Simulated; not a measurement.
We consider rock-salt LuN, described by r²SCAN-D4 (plane waves, PAW).

Settings: plane-wave cutoff 560 eV, 20×20×20 k mesh, Fermi–Dirac smearing 0.05 eV, scalar-relativistic PAW data made under PBE.

The cell is scaled about its equilibrium volume:

```json
[
 {"V (Å³/atom)": "12.388", "P (GPa)": "13.18", "smallest gap on the k mesh (eV)": "0.000"},
 {"V (Å³/atom)": "12.652", "P (GPa)": "8.35", "smallest gap on the k mesh (eV)": "0.000"},
 {"V (Å³/atom)": "12.916", "P (GPa)": "3.98", "smallest gap on the k mesh (eV)": "0.085"},
 {"V (Å³/atom)": "13.179", "P (GPa)": "0.02", "smallest gap on the k mesh (eV)": "0.168"},
 {"V (Å³/atom)": "13.443", "P (GPa)": "-3.56", "smallest gap on the k mesh (eV)": "0.246"},
 {"V (Å³/atom)": "13.706", "P (GPa)": "-6.81", "smallest gap on the k mesh (eV)": "0.318"},
 {"V (Å³/atom)": "13.970", "P (GPa)": "-9.74", "smallest gap on the k mesh (eV)": "0.384"}
]
```

Spin–orbit coupling is not included; it can close the smallest gap of 0.17 eV.
